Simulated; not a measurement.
Ir_Ga in beta Ga2O3: one set of geometries, relaxed with PBE, evaluated (PAW, plane waves to 420 eV, 500 eV under r2SCAN) with PBE, r2SCAN.

Set-up: 120-site cell; 2×2×2 shifted k-points; start: the Ga(2) site; charged states image-corrected; no spin–orbit coupling; energies good to tenths of an eV; flagged in the runs: a host whose relaxation on this sampling wasn't shown to rest.

```tsv
quantity	PBE	r2SCAN
host gap (eV)	2.01	2.65
ε(+2/+1) above the VBM (eV)	0.38	0.50
ε(+1/0) above the VBM (eV)	1.40	1.59
largest moment on one atom at charge +2 (μB)	0.75	0.81
largest moment on one atom at charge +1 (μB)	0.44	0.48
neutral formation energy against alpha gallium, fcc Ir (eV)	3.72	3.76
largest moment on one atom at charge 0 (μB)	0.00	0.00
```

PBE narrows the gap by 0.64 eV against r2SCAN, the highest level run, and puts the levels shown 0.16 eV lower above the valence-band maximum on average (from the rounded values).

The program is a quantum-chemistry and plane-wave code.
